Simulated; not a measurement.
ZrZn (Pm-3m), PBEsol, DFPT electron-phonon coupling, linearised Boltzmann equation run with an electronic-structure code. Phonon-limited resistivity 28.5 μΩ·cm at 300 K, 38.4 μΩ·cm at 400 K, Drude plasma energy 2.06 eV.

**Question.** What is the classical skin depth at 10 GHz (nonmagnetic, μ₀ = 1.257×10⁻⁶ H/m)?

**Answer.** δ = √(ρ/(π f μ₀)) = 2690 nm.

**Question.** What temperature coefficient of resistance follows, and how does it compare with 1/T?

**Answer.** (ρ₄₀₀ − ρ₃₀₀)/(100 K × ρ₃₀₀) = 3.47×10⁻³ K⁻¹, against 1/T = 3.33×10⁻³ K⁻¹ for a resistivity proportional to T. The two agree within what the electron mesh leaves open, so the small excess can't be given a cause; impurities would add a constant and lower the coefficient.

**Question.** What Drude relaxation time do resistivity and plasma energy imply?

**Answer.** ω_p = 3.13e15 s⁻¹, so τ = 1/(ε₀ ω_p² ρ) = 40.5 fs, a damping ħ/τ of 16.3 meV.

A metal at this level (no band gap). Only scattering by harmonic phonons is included (no impurities, grain boundaries, electron-electron scattering or thermal expansion). Spin-orbit coupling is left out. Few carriers conduct, so the values hang on small band overlaps. Halving the electron mesh (24x24x24) moves the resistivity by up to 10 % at 300 K. Smearing 0.20 eV; phonons on a 4x4x4 q mesh, which this run doesn't test.

Formula and space group known from diffraction (Crystallography Open Database), not checked to be the room-temperature form: ZrZn (Pm-3m).
